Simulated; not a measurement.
In(As,Sb) alloys, zinc blende start, 32-atom cells

Cells and atoms relaxed. Order is of the mixed sites (0 random, negative unlike neighbours favoured); the P-4m2 cell is an ordered arrangement. Sheared cells and those that changed their type are left out. Enthalpies are against end members in the zinc blende type.

Level of theory: PBE (plane waves to 420 eV, PAW). Scalar-relativistic, without spin–orbit coupling; with elements this heavy it can move edges by tenths of an eV. Gaps are read on the k-mesh. PBE wrongly closes the gaps of both InAs and InSb, which are semiconductors, so the small gaps below are no guide to the alloy's real gap.

```csv
site fractions,space group,order in the first shell,volume (Å³/atom),mixing enthalpy (meV a site of the first mixed sublattice),PBE gap (eV)
"(1) As 0.250, Sb 0.750",P1,-0.06,34.69,20,0.04
"(2) As 0.250, Sb 0.750",P1,-0.06,34.67,21,0.04
"(3) As 0.375, Sb 0.625",Cm,-0.07,33.81,27,0.02
"(4) As 0.500, Sb 0.500",Cm,-0.08,32.93,30,0.02
"(5) As 0.500, Sb 0.500",C2,0.00,32.87,26,0.00
"(6) As 0.500, Sb 0.500",P1,-0.04,32.91,28,0.04
"(7) As 0.500, Sb 0.500",P1,-0.04,32.89,28,0.05
"(8) As 0.625, Sb 0.375",Cm,-0.07,32.07,28,0.03
"(9) As 0.625, Sb 0.375",C2,-0.02,32.06,26,0.01
"(10) As 0.625, Sb 0.375",P-4m2,-0.24,32.14,37,0.00
"(11) As 0.625, Sb 0.375",Cm,-0.20,32.04,35,0.01
"(12) As 0.750, Sb 0.250",P1,-0.06,31.24,23,0.06
"(13) As 0.875, Sb 0.125",Fmm2,-0.05,30.41,…,0.03
```

Task: Complete the blanks.

Result: 
- (13) As 0.875, Sb 0.125, mixing enthalpy (meV a site of the first mixed sublattice): 13
